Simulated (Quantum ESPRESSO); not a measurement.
Worked example: self-consistent single point of Sb₂Au (Fm-3m, 3 atoms in the cell) in Quantum ESPRESSO

Method of the run: LDA (PZ), GBRV 1.5 ultrasoft (LDA) pseudopotentials (plane waves; Quantum ESPRESSO).

The input file:

```fortran
&CONTROL
  calculation = 'scf'
  outdir = './work'
  pseudo_dir = './'
  verbosity = 'high'
  tprnfor = .true.
  tstress = .true.
/
&SYSTEM
  ibrav = 2
  celldm(1) = 12.5780170855
  nat = 3
  ntyp = 2
  ecutwfc = 40
  ecutrho = 320
  occupations = 'smearing'
  smearing = 'cold'
  degauss = 0.0147
/
&ELECTRONS
  conv_thr = 1.0e-11
/
ATOMIC_SPECIES
Au   196.9666  au_lda_v1.uspp.F.UPF
Sb   121.7600  sb_lda_v1.4.uspp.F.UPF
ATOMIC_POSITIONS {crystal}
Au    0.0000000000    0.0000000000    0.0000000000
Sb    0.2500000000    0.2500000000    0.2500000000
Sb    0.7500000000    0.7500000000    0.7500000000
K_POINTS {automatic}
9 9 9  0 0 0
```

Output, abridged:

```
     G-vector sticks info
     --------------------
     sticks:   dense  smooth     PW     G-vecs:    dense   smooth      PW
     Sum        1735     859    253                47855    16889    2741

     bravais-lattice index     =            2
     lattice parameter (alat)  =      12.5780  a.u.
     unit-cell volume          =     497.4811 (a.u.)^3
     number of atoms/cell      =            3
     number of atomic types    =            2
     number of electrons       =        41.00
     number of Kohn-Sham states=           25
     kinetic-energy cutoff     =      40.0000  Ry
     charge density cutoff     =     320.0000  Ry
     scf convergence threshold =      1.0E-11
     mixing beta               =       0.7000
     number of iterations used =            8  plain     mixing
     Exchange-correlation=  SLA  PZ   NOGX NOGC
                           (   1   1   0   0   0   0   0)

     crystal axes: (cart. coord. in units of alat)
               a(1) = (  -0.500000   0.000000   0.500000 )
               a(2) = (   0.000000   0.500000   0.500000 )
               a(3) = (  -0.500000   0.500000   0.000000 )

     reciprocal axes: (cart. coord. in units 2 pi/alat)
               b(1) = ( -1.000000 -1.000000  1.000000 )
               b(2) = (  1.000000  1.000000  1.000000 )
               b(3) = ( -1.000000  1.000000 -1.000000 )

     ./au_lda_v1.uspp.F.UPF
     Pseudo is Ultrasoft + core correction, Zval = 11.0
     Using radial grid of  985 points,  7 beta functions with:
     Q(r) pseudized with  6 coefficients,  rinner =    1.900   1.900   1.900
                                                       1.900   1.900   1.900
                                                       1.900

     ./sb_lda_v1.4.uspp.F.UPF
     Pseudo is Ultrasoft + core correction, Zval = 15.0
     Using radial grid of  891 points,  6 beta functions with:
     Q(r) pseudized with  8 coefficients,  rinner =    1.350   1.350   1.350
                                                       1.350   1.350

     atomic species   valence    mass     pseudopotential
     Au               11.00   196.96660     Au( 1.00)
     Sb               15.00   121.76000     Sb( 1.00)

     48 Sym. Ops., with inversion, found

     point group O_h (m-3m)
     there are 10 classes
   Cartesian axes

     site n.     atom                  positions (alat units)
         1        Au     tau(   1) = (   0.0000000   0.0000000   0.0000000  )
         2        Sb     tau(   2) = (  -0.2500000   0.2500000   0.2500000  )
         3        Sb     tau(   3) = (  -0.7500000   0.7500000   0.7500000  )

   Crystallographic axes

     site n.     atom                  positions (cryst. coord.)
         1        Au     tau(   1) = (  0.0000000  0.0000000  0.0000000  )
         2        Sb     tau(   2) = (  0.2500000  0.2500000  0.2500000  )
         3        Sb     tau(   3) = (  0.7500000  0.7500000  0.7500000  )

     number of k points=    35  Marzari-Vanderbilt smearing, width (Ry)=  0.0147
                       cart. coord. in units 2pi/alat
        k(    1) = (   0.0000000   0.0000000   0.0000000), wk =   0.0027435
        k(    2) = (  -0.1111111   0.1111111  -0.1111111), wk =   0.0219479
        k(    3) = (  -0.2222222   0.2222222  -0.2222222), wk =   0.0219479
   [... 32 lines left out ...]

     Dense  grid:    47855 G-vectors     FFT dimensions: (  54,  54,  54)

     Smooth grid:    16889 G-vectors     FFT dimensions: (  36,  36,  36)

     Initial potential from superposition of free atoms

     starting charge      38.9999, renormalised to      41.0000

     Self-consistent Calculation

     iteration #  1     ecut=    40.00 Ry     beta= 0.70
     Davidson diagonalization with overlap

---- Real-time Memory Report at c_bands before calling an iterative solver
           319 MiB given to the printing process from OS
            69 MiB allocation reported by mallinfo(arena+hblkhd)
------------------
     ethr =  1.00E-02,  avg # of iterations =  4.1

     total energy              =    -483.04292636 Ry
     estimated scf accuracy    <       2.16917927 Ry

     iteration #  2     ecut=    40.00 Ry     beta= 0.70
     Davidson diagonalization with overlap

---- Real-time Memory Report at c_bands before calling an iterative solver
           357 MiB given to the printing process from OS
            92 MiB allocation reported by mallinfo(arena+hblkhd)
------------------
     ethr =  5.29E-03,  avg # of iterations =  3.0

     total energy              =    -483.60380487 Ry
     estimated scf accuracy    <       2.04028776 Ry

     iteration #  3     ecut=    40.00 Ry     beta= 0.70
     Davidson diagonalization with overlap

---- Real-time Memory Report at c_bands before calling an iterative solver
           357 MiB given to the printing process from OS
            92 MiB allocation reported by mallinfo(arena+hblkhd)
------------------
     ethr =  4.98E-03,  avg # of iterations =  2.0

     total energy              =    -484.02587499 Ry
     estimated scf accuracy    <       0.03181178 Ry

   [... 9 blocks of this kind left out ...]

     iteration # 13     ecut=    40.00 Ry     beta= 0.70
     Davidson diagonalization with overlap

---- Real-time Memory Report at c_bands before calling an iterative solver
           361 MiB given to the printing process from OS
            96 MiB allocation reported by mallinfo(arena+hblkhd)
------------------
     ethr =  1.00E-13,  avg # of iterations =  1.0

     total energy              =    -484.03677106 Ry
     estimated scf accuracy    <          1.2E-11 Ry

     iteration # 14     ecut=    40.00 Ry     beta= 0.70
     Davidson diagonalization with overlap

---- Real-time Memory Report at c_bands before calling an iterative solver
           361 MiB given to the printing process from OS
            96 MiB allocation reported by mallinfo(arena+hblkhd)
------------------
     ethr =  1.00E-13,  avg # of iterations =  1.9

     End of self-consistent calculation

          k = 0.0000 0.0000 0.0000 (  2109 PWs)   bands (ev):

   -17.2183 -17.2183 -17.1776 -17.1776 -17.1776 -17.1314 -17.1314 -17.1314
   -17.0891 -17.0891  -0.7524   5.3803   5.6599   5.6599   5.6599   6.9558
     6.9558  12.0342  12.0342  12.0342  12.8537  12.8537  12.8537  13.7833
    14.9393

     occupation numbers
     1.0000   1.0000   1.0000   1.0000   1.0000   1.0000   1.0000   1.0000
     1.0000   1.0000   1.0000   1.0000   1.0000   1.0000   1.0000   1.0000
     1.0000   1.0467   1.0467   1.0467   0.0000   0.0000   0.0000   0.0000
     0.0000

          k =-0.1111 0.1111-0.1111 (  2118 PWs)   bands (ev):

   -17.2144 -17.2144 -17.1766 -17.1761 -17.1761 -17.1327 -17.1327 -17.1325
   -17.0930 -17.0930  -0.6297   4.5396   5.7080   5.7080   6.5306   6.9385
     6.9385  10.8123  11.6646  11.6646  12.5427  12.9050  12.9050  14.4366
    15.2429

     occupation numbers
     1.0000   1.0000   1.0000   1.0000   1.0000   1.0000   1.0000   1.0000
     1.0000   1.0000   1.0000   1.0000   1.0000   1.0000   1.0000   1.0000
     1.0000   1.0000   1.0021   1.0021   0.0045   0.0000   0.0000   0.0000
     0.0000

   [... 33 blocks of this kind left out ...]

     the Fermi energy is    12.2489 ev

!    total energy              =    -484.03677106 Ry
     estimated scf accuracy    <          3.2E-13 Ry
     smearing contrib. (-TS)   =      -0.00015225 Ry
     internal energy E=F+TS    =    -484.03661881 Ry

     The total energy is F=E-TS. E is the sum of the following terms:
     one-electron contribution =    -153.29832025 Ry
     hartree contribution      =     107.44145189 Ry
     xc contribution           =    -148.97567655 Ry
     ewald contribution        =    -289.20407390 Ry

     convergence has been achieved in  14 iterations

     Forces acting on atoms (cartesian axes, Ry/au):

     atom    1 type  1   force =    -0.00000000   -0.00000000   -0.00000000
   [... zero for the other atoms too ...]

     Total force =     0.000000     Total SCF correction =     0.000000

          total   stress  (Ry/bohr**3)                   (kbar)     P=       29.27
   0.00019899  -0.00000000  -0.00000000           29.27       -0.00       -0.00
  -0.00000000   0.00019899   0.00000000           -0.00       29.27        0.00
  -0.00000000   0.00000000   0.00019899           -0.00        0.00       29.27

   JOB DONE.
```

The run converged in 14 iterations.

The starting cell comes from a database of published, mostly measured structures (it also holds non-ambient and calculated ones), without a prior relaxation at this level. It is a fluorite-type arrangement, whereas the known compound AuSb₂ (aurostibite) has the pyrite structure (Pa-3) with Sb–Sb pairs, so the energy, bands and pressure here belong to a hypothetical structure.

Cost on one core of a shared machine: roughly 50 s.
